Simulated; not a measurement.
# Pressure series in Be12Mo

Take Be$_{12}$Mo (space group I4/mmm, No. 139; a cell from a computed database, its experimental status unchecked) as the base.

```yaml
crystal:
  lattice:
    - [-3.59113, 3.59113, 2.09104]
    - [3.59113, -3.59113, 2.09104]
    - [3.59113, 3.59113, -2.09104]
  atoms:
    - { symbol: Be, position: [0.50000, 0.00000, 0.00000] }
    - { symbol: Be, position: [0.00000, 0.00000, 0.50000] }
    - { symbol: Be, position: [0.50000, 0.50000, 0.50000] }
    - { symbol: Be, position: [0.00000, 0.50000, 0.00000] }
    - { symbol: Be, position: [0.00000, 0.35043, 0.35043] }
    - { symbol: Be, position: [0.00000, 0.64957, 0.64957] }
    - { symbol: Be, position: [0.64957, 0.00000, 0.64957] }
    - { symbol: Be, position: [0.35043, 0.00000, 0.35043] }
    - { symbol: Be, position: [0.50000, 0.28929, 0.78929] }
    - { symbol: Be, position: [0.50000, 0.71071, 0.21071] }
    - { symbol: Be, position: [0.71071, 0.50000, 0.21071] }
    - { symbol: Be, position: [0.28929, 0.50000, 0.78929] }
    - { symbol: Mo, position: [0.00000, 0.00000, 0.00000] }
```

Cell and atoms are relaxed at each pressure.

Computed with Kohn–Sham DFT with the PBEsol functional, run with PAW and 420 eV plane waves, no SOC.

Notes on the quantities. enthalpy: H = E + PV relative to the base's energy.

| variant | enthalpy | shortest interatomic distance |
|---|---|---|
| base | – | 209.1 pm |
| pressure −2 GPa | -0.10 eV/atom | 210.1 pm |
| pressure −1 GPa | -0.05 eV/atom | 209.6 pm |
| pressure 0.3 GPa | +0.02 eV/atom | 209.0 pm |
| pressure 0.7 GPa | +0.04 eV/atom | 208.8 pm |
| pressure 1.5 GPa | +0.08 eV/atom | 208.4 pm |
| pressure 3 GPa | +0.15 eV/atom | 207.7 pm |
| pressure 5 GPa | +0.25 eV/atom | 206.8 pm |
| pressure 7.5 GPa | +0.38 eV/atom | 205.7 pm |
| pressure 10 GPa | +0.50 eV/atom | 204.7 pm |

Load acts through the strain it causes; cell and atoms are relaxed under it. Stability against distortions was not tested. Competing high-pressure phases were not computed. The base started in C2/m and relaxed to I4/mmm at this level. All final runs are without spin polarisation.
